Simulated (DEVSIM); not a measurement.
Device: TiN/SiO2/n-Si capacitor, at 300 K.

```tsv
layer (left to right)	material	thickness (nm)	Nd (cm⁻³)
1	SiO2	4.80	-
2	Si	1900	9.2e16
```

Metal gate on the left, work function 4.7 eV. Fixed charge at the semiconductor interface -1.5e10 cm⁻² (in units of +e); no interface traps.

The device is made up for the run: typed textbook-type constants, with dimensions and the other settings drawn at random. Values at 300 K.

```tsv
parameter	SiO2	Si
gap (eV)	9	1.124
affinity (eV)	0.9	4.05
permittivity	3.9	11.7
Nc (cm⁻³)	-	2.86e19
Nv (cm⁻³)	-	3.1e19
```

Simulated with DEVSIM: 1D Poisson equation in equilibrium, Boltzmann statistics, complete ionisation; no quantum confinement or tunnelling. Metal contacts follow the ideal Schottky-Mott rule: no Fermi-level pinning, no interface dipoles.

Tabulate band edges, carrier densities and field at -0.1 V on the gate.

Energies count from the Fermi level of the right contact; mesh points crowd at the junctions.

```json
[
 {"x (μm)": "0.000", "Ec (eV)": "3.900", "Ev (eV)": "-5.100", "n (cm⁻³)": "< 1e2", "p (cm⁻³)": "< 1e2", "field (V/cm)": "-320000"},
 {"x (μm)": "0.001002", "Ec (eV)": "3.868", "Ev (eV)": "-5.132", "n (cm⁻³)": "< 1e2", "p (cm⁻³)": "< 1e2", "field (V/cm)": "-320000"},
 {"x (μm)": "0.002400", "Ec (eV)": "3.823", "Ev (eV)": "-5.177", "n (cm⁻³)": "< 1e2", "p (cm⁻³)": "< 1e2", "field (V/cm)": "-320000"},
 {"x (μm)": "0.003824", "Ec (eV)": "3.777", "Ev (eV)": "-5.223", "n (cm⁻³)": "< 1e2", "p (cm⁻³)": "< 1e2", "field (V/cm)": "-320000"},
 {"x (μm)": "0.005111", "Ec (eV)": "0.592", "Ev (eV)": "-0.532", "n (cm⁻³)": "3.2e9", "p (cm⁻³)": "3.6e10", "field (V/cm)": "-110000"},
 {"x (μm)": "0.006636", "Ec (eV)": "0.576", "Ev (eV)": "-0.548", "n (cm⁻³)": "6.0e9", "p (cm⁻³)": "1.9e10", "field (V/cm)": "-110000"},
 {"x (μm)": "0.009742", "Ec (eV)": "0.543", "Ev (eV)": "-0.581", "n (cm⁻³)": "2.1e10", "p (cm⁻³)": "5.5e9", "field (V/cm)": "-100000"},
 {"x (μm)": "0.01939", "Ec (eV)": "0.451", "Ev (eV)": "-0.673", "n (cm⁻³)": "7.5e11", "p (cm⁻³)": "1.5e8", "field (V/cm)": "-89000"},
 {"x (μm)": "0.03571", "Ec (eV)": "0.325", "Ev (eV)": "-0.799", "n (cm⁻³)": "9.8e13", "p (cm⁻³)": "1200000", "field (V/cm)": "-66000"},
 {"x (μm)": "0.06894", "Ec (eV)": "0.184", "Ev (eV)": "-0.940", "n (cm⁻³)": "2.3e16", "p (cm⁻³)": "5000", "field (V/cm)": "-21000"},
 {"x (μm)": "0.1366", "Ec (eV)": "0.149", "Ev (eV)": "-0.975", "n (cm⁻³)": "9.1e16", "p (cm⁻³)": "1300", "field (V/cm)": "-220"},
 {"x (μm)": "0.3353", "Ec (eV)": "0.148", "Ev (eV)": "-0.976", "n (cm⁻³)": "9.2e16", "p (cm⁻³)": "1300", "field (V/cm)": "≈ 0"},
 {"x (μm)": "0.6790", "Ec (eV)": "0.148", "Ev (eV)": "-0.976", "n (cm⁻³)": "9.2e16", "p (cm⁻³)": "1300", "field (V/cm)": "≈ 0"},
 {"x (μm)": "1.228", "Ec (eV)": "0.148", "Ev (eV)": "-0.976", "n (cm⁻³)": "9.2e16", "p (cm⁻³)": "1300", "field (V/cm)": "≈ 0"},
 {"x (μm)": "1.643", "Ec (eV)": "0.148", "Ev (eV)": "-0.976", "n (cm⁻³)": "9.2e16", "p (cm⁻³)": "1300", "field (V/cm)": "≈ 0"},
 {"x (μm)": "1.777", "Ec (eV)": "0.148", "Ev (eV)": "-0.976", "n (cm⁻³)": "9.2e16", "p (cm⁻³)": "1300", "field (V/cm)": "≈ 0"},
 {"x (μm)": "1.843", "Ec (eV)": "0.148", "Ev (eV)": "-0.976", "n (cm⁻³)": "9.2e16", "p (cm⁻³)": "1300", "field (V/cm)": "≈ 0"},
 {"x (μm)": "1.875", "Ec (eV)": "0.148", "Ev (eV)": "-0.976", "n (cm⁻³)": "9.2e16", "p (cm⁻³)": "1300", "field (V/cm)": "≈ 0"},
 {"x (μm)": "1.894", "Ec (eV)": "0.148", "Ev (eV)": "-0.976", "n (cm⁻³)": "9.2e16", "p (cm⁻³)": "1300", "field (V/cm)": "≈ 0"},
 {"x (μm)": "1.900", "Ec (eV)": "0.148", "Ev (eV)": "-0.976", "n (cm⁻³)": "9.2e16", "p (cm⁻³)": "1300", "field (V/cm)": "≈ 0"},
 {"x (μm)": "1.903", "Ec (eV)": "0.148", "Ev (eV)": "-0.976", "n (cm⁻³)": "9.2e16", "p (cm⁻³)": "1300", "field (V/cm)": "≈ 0"},
 {"x (μm)": "1.905", "Ec (eV)": "0.148", "Ev (eV)": "-0.976", "n (cm⁻³)": "9.2e16", "p (cm⁻³)": "1300", "field (V/cm)": "≈ 0"}
]
```
